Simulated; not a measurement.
```
CELL_PARAMETERS angstrom
      3.99735     0.00000     0.00000
     -1.99868     3.46181     0.00000
      0.00000     0.00000    78.74607
ATOMIC_POSITIONS crystal
  Be 0.00000 0.00000 0.00011
  Te 0.00000 0.00000 0.03138
  Be 0.66667 0.33333 0.04186
  Te 0.66667 0.33333 0.07296
  Be 0.33333 0.66667 0.08338
  Te 0.33333 0.66667 0.11451
  Be 0.00000 0.00000 0.12494
  Te 0.00000 0.00000 0.15606
  Be 0.66667 0.33333 0.16653
  Te 0.66667 0.33333 0.19783
  Be 0.00000 0.00000 0.20834
  Te 0.00000 0.00000 0.23961
  Be 0.66667 0.33333 0.25008
  Te 0.66667 0.33333 0.28117
  Be 0.33333 0.66667 0.29163
  Te 0.33333 0.66667 0.32293
  Be 0.66667 0.33333 0.33344
  Te 0.66667 0.33333 0.36472
  Be 0.33333 0.66667 0.37519
  Te 0.33333 0.66667 0.40629
  Be 0.00000 0.00000 0.41672
  Te 0.00000 0.00000 0.44785
  Be 0.66667 0.33333 0.45827
  Te 0.66667 0.33333 0.48939
  Be 0.33333 0.66667 0.49986
  Te 0.33333 0.66667 0.53116
  Be 0.66667 0.33333 0.54167
  Te 0.66667 0.33333 0.57294
  Be 0.33333 0.66667 0.58342
  Te 0.33333 0.66667 0.61450
  Be 0.00000 0.00000 0.62497
  Te 0.00000 0.00000 0.65626
  Be 0.33333 0.66667 0.66678
  Te 0.33333 0.66667 0.69805
  Be 0.00000 0.00000 0.70853
  Te 0.00000 0.00000 0.73963
  Be 0.66667 0.33333 0.75005
  Te 0.66667 0.33333 0.78118
  Be 0.33333 0.66667 0.79160
  Te 0.33333 0.66667 0.82273
  Be 0.00000 0.00000 0.83319
  Te 0.00000 0.00000 0.86449
  Be 0.33333 0.66667 0.87501
  Te 0.33333 0.66667 0.90628
  Be 0.00000 0.00000 0.91675
  Te 0.00000 0.00000 0.94784
  Be 0.66667 0.33333 0.95830
  Te 0.66667 0.33333 0.98960
```

These are PBE (plane waves to 420 eV, PAW) values and carry that method's errors. No spin–orbit coupling; with elements this heavy it can move edges by tenths of an eV. Its k-point mesh 9×9×1, Fermi–Dirac width 0.01 eV.

**Question.** Which polytype is this, and how does it compare with the cubic form?

**Answer.** BeTe 24R (hccchhch), stacking ACBACACBCBACBCBABACBABAC, hexagonality 50 %, space group R3m (a stacking that need not occur in nature); +2.3 meV/atom against 3C, layer spacing over a = 0.8208 (ideal 0.8165).
